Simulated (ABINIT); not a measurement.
ABINIT run on Si (P6_3/mmc, 4 atoms in the cell): zone-centre phonon calculation.

Method: LDA (PW92), norm-conserving pseudopotentials (PseudoDojo nc-sr-04 LDA standard) (plane waves; ABINIT).

Input:

```
# Si, PseudoDojo nc-sr-04 LDA standard
pp_dirpath "./"
pseudos "Si.upf"
acell 3.8121629992 3.8121629992 6.3009570000 Angstrom
rprim
         1.0000000000    0.0000000656    0.0000000000
        -0.5000000568    0.8660253710    0.0000000000
         0.0000000000    0.0000000000    1.0000000000
natom 4
ntypat 1
znucl 14
typat 1 1 1 1
xcart
        -0.0000002730    4.1591990139    0.7502653032
         3.6019718690    2.0795997434   11.1568177499
         3.6019718690    2.0795997434    6.7038068297
        -0.0000002730    4.1591990139    5.2032762233
ecut 8
occopt 3
tsmear 0.00183747
nband 13
kptopt 1
ngkpt 8 8 4
nshiftk 1
shiftk 0 0 0
istwfk *1
nstep 80
tolvrs1 1.0e-16
ndtset 2
prtwf1 1
getwfk2 1
kptopt2 2
nqpt2 1
qpt2 0 0 0
tolvrs2 1.0e-09
rfphon2 1
asr 0
prtvol 1
```

Output (repeated stretches shortened):

```
--- !BeginCycle
solver: {iscf: 7, nstep: 80, nline: 4, wfoptalg: 0, }
tolerances: {tolvrs: 1.00E-16, }
...

     iter   Etot(hartree)      deltaE(h)  residm     vres2
 ETOT  1  -17.029978439575    -1.703E+01 1.704E-02 5.508E+00
 ETOT  2  -17.039672043545    -9.694E-03 4.741E-04 1.954E-01
 ETOT  3  -17.039806164177    -1.341E-04 1.724E-04 5.908E-03
 ETOT  4  -17.039808412168    -2.248E-06 1.210E-04 5.821E-05
 ETOT  5  -17.039808432639    -2.047E-08 3.287E-05 9.239E-07
   [... 2 lines left out ...]
 ETOT  8  -17.039808433063     3.553E-15 1.689E-05 1.648E-12
 ETOT  9  -17.039808433063    -5.329E-14 1.034E-05 1.471E-14
 ETOT 10  -17.039808433063     4.974E-14 9.335E-06 1.127E-16
 ETOT 11  -17.039808433063    -5.329E-14 5.418E-06 9.271E-19
 At SCF step   11       vres2   =  9.27E-19 < tolvrs=  1.00E-16 =>converged.

 Cartesian components of stress tensor (hartree/bohr^3)
  sigma(1 1)=  1.05014303E-04  sigma(3 2)=  0.00000000E+00
  sigma(2 2)=  1.05014303E-04  sigma(3 1)=  0.00000000E+00
  sigma(3 3)=  1.03568632E-04  sigma(2 1)= -2.07578726E-14

 ----iterations are completed or convergence reached----

 reduced coordinates (array xred) for    4 atoms
       0.333333331129      0.666666664481      0.063009998633
       0.666666664462      0.333333331148      0.936989996996
       0.666666664462      0.333333331148      0.563009998633
       0.333333331129      0.666666664481      0.436989996996
 cartesian forces (eV/Angstrom) at end:
    1     -0.00000000000000     0.00000000000000    -0.01157596822436
   [... lines left out ...]
 Fermi (or HOMO) energy (hartree) =   0.19112   Average Vxc (hartree)=  -0.34833
total_energy        : -1.70398084330633E+01
-Cartesian components of stress tensor (GPa)         [Pressure= -3.0754E+00 GPa]
 Unit cell volume ucvol=  5.3515141E+02 bohr^3
   [... lines left out ...]
 Phonon energies in Hartree :
  -9.345722E-06  5.063862E-06  5.063864E-06  4.546954E-04  4.546954E-04
   1.699830E-03  1.872629E-03  2.214283E-03  2.214283E-03  2.294985E-03
   2.294985E-03  2.296214E-03
 Phonon frequencies in cm-1    :
- -2.051149E+00  1.111389E+00  1.111390E+00  9.979411E+01  9.979411E+01
-  3.730695E+02  4.109946E+02  4.859789E+02  4.859789E+02  5.036911E+02
-  5.036911E+02  5.039607E+02

 Calculation completed.
```

The run converged in 11 iterations. 

Summary of the result:
- Free energy E − TS: -463.68 eV
- Top of the valence band (on the code's own zero): 5.05 eV
- Gap on the k-point mesh: 0.33 eV
- Pressure: -3.08 GPa (not converged at this low cutoff of 8 Ha; the same cell gives -1.10 GPa at 16 Ha)
- Largest force (vector length): 0.012 eV/Å
- Zone-centre frequencies (cm⁻¹; negative means imaginary; no sum rule applied): -2, 1, 1, 100, 100, 373, 411, 486, 486, 504, 504, 504

The starting cell comes from a database of computed structures (which also holds hypothetical and non-ambient phases and stackings), without a prior relaxation at this level. Its lattice was rescaled by up to half a per cent.

Cost on one core of a shared machine: roughly 40 s.
